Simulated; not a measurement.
## A computed series for Ag: response to strain

The reference is Ag in the fcc (Cu type) structure (space group Fm-3m, No. 225; a = 4.148 Å; relaxed with 0.1 eV smearing). Axes: x, y, z lie along the cube axes.

Strains are applied to the cell and any free atomic positions relax.

Method: PBE, PAW, cutoff 420 eV, no spin-orbit coupling.

Candidates:
(a) strain tensor (xx, yy, zz, yz, xz, xy) = (−0.45, +0.56, −1.12, −0.63, +0.49, +1.26) %
(b) uniaxial strain ε_zz = −4.96 %
(c) isotropic strain +3.79 %
(d) strain tensor (xx, yy, zz, yz, xz, xy) = (−0.98, +0.21, +1.67, +1.66, +0.55, +0.30) %

Notes on the quantities. energy relative to the base: free energy F.

**Question.** Order them by energy relative to the base, highest first.

**Answer.** (c) isotropic strain +3.79 % (+55 meV/atom), (b) uniaxial strain ε_zz = −4.96 % (+17 meV/atom), (d) strain tensor (xx, yy, zz, yz, xz, xy) = (−0.98, +0.21, +1.67, +1.66, +0.55, +0.30) % (+3.4 meV/atom), (a) strain tensor (xx, yy, zz, yz, xz, xy) = (−0.45, +0.56, −1.12, −0.63, +0.49, +1.26) % (+2.7 meV/atom)

Whether these cells are dynamically stable was not tested.
